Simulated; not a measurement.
Start from C in the graphite type structure (space group P6_3/mmc, No. 194; a = 2.4650 Å, c = 6.7305 Å; layered, stacked along the Cartesian z axis). Axes: x lies along a and z along c of the hexagonal cell.

(Cell as relaxed with PBE-D3(BJ).)

Levels (PAW): PBE-D3(BJ) (420 eV, no spin-orbit coupling); r2SCAN+rVV10 (500 eV, no spin-orbit coupling).

Each level relaxes its own structure.

```
base                 PBE-D3(BJ)  r2SCAN+rVV10
-------------------  ----------  ------------
volume per atom         8.85 Å³       8.71 Å³
lattice parameter a     2.465 Å       2.455 Å
band gap                   zero          zero
```

It is then changed as follows: compressive biaxial strain of 4.85 % in the plane normal to [001], as in epitaxy on a mismatched substrate; the out-of-plane cell vector and the atoms relax.

| quantity | PBE-D3(BJ) | r2SCAN+rVV10 |
|---|---|---|
| shortest interatomic distance | 1.354 Å | 1.349 Å |
| pressure (mean of the normal stresses, compression positive) | 53.5 GPa | ___ |
| band gap | zero | ___ |

Q: Given the PBE-D3(BJ) results, estimate the missing ones of r2SCAN+rVV10.

A: 
- pressure (mean of the normal stresses, compression positive), r2SCAN+rVV10: 53.7 GPa
- band gap, r2SCAN+rVV10: zero

PBE-D3(BJ)'s shortest interatomic distance lies 0.005 Å above r2SCAN+rVV10's (0.4 %); PBE-D3(BJ)'s pressure lies 0.2 GPa below r2SCAN+rVV10's; the two agree on the band gap. Neither level is exact; r2SCAN+rVV10 is the comparison here, not a measurement.

All runs used a Γ-centred 15 × 15 × 5 k-mesh. Symmetry holds the compressed layers flat, so they could not buckle to relieve the strain. No phonon test of stability was made.
